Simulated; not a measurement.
## Formation enthalpy of Ag2S (model structure, from the CdI2 type, P-3m1, No. 164) at several levels of theory

No measured value is used here.

| level (code) | value (eV/atom) |
|---|---|
| PBE | 0.104 |
| PBEsol | 0.106 |
| PBE-D3(BJ) | … |

**Question.** Complete the blanks.

**Answer.** 
- PBE-D3(BJ), value (eV/atom): 0.095

Each level is taken at its own relaxed cell. The program's density-functional and Hartree–Fock values are scalar-relativistic unless marked +SOC, with PAW data made under PBE.

A model structure was made by putting elements into a prototype or built by hand; it is no filed structure, need not be a known phase, and can be a saddle point held by its symmetry.
